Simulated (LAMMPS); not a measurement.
Pressure dependence of HgS (zinc blende) at 1430 K, from the melt.

All values are model results, not measurements: classical MD, pair style sw, file CdTeZnSeHgS0.sw (LAMMPS).

| P (GPa) | state | volume | coordination number of Hg by S | self-diffusion coefficient of Hg (not corrected for cell size) | viscosity |
|---|---|---|---|---|---|
| 0 | liquid | 29.46 ± 0.04 Å³/atom | 3.35 (counted to 3.42 Å) | (6.18 ± 0.04) × 10^-5 cm²/s | - |
| 2 | liquid | 25.30 ± 0.01 Å³/atom | 4.12 (counted to 3.46 Å) | (4.75 ± 0.09) × 10^-5 cm²/s | 1.8 ± 0.2 mPa s |
| 5 | liquid | 23.562 ± 0.005 Å³/atom | 4.83 (counted to 3.54 Å) | (3.62 ± 0.07) × 10^-5 cm²/s | 2.7 ± 0.5 mPa s |

Caution: at ambient pressure real HgS sublimes or decomposes before or as it melts, so this liquid is the model's.

Caution: a run this short can hold a crystal over, or a liquid under, the potential's own melting point, which these runs don't give.

States go by the mean squared displacement: a species diffuses where it passes 1.5 Å², still rises and gives D over 1e-6 cm²/s; a crystal has left its structure where atoms lie 0.35 Å off their sites on average or a cubic box changes its shape by 3 %, or the axial ratios of another lie 8 % off the starting cell's, which the potential's own relaxation can also do.

Errors of D are the spread over four groups of atoms in one short run; a floor of about 5 %, a picked value, is safer.

Errors shown are sampling errors alone.
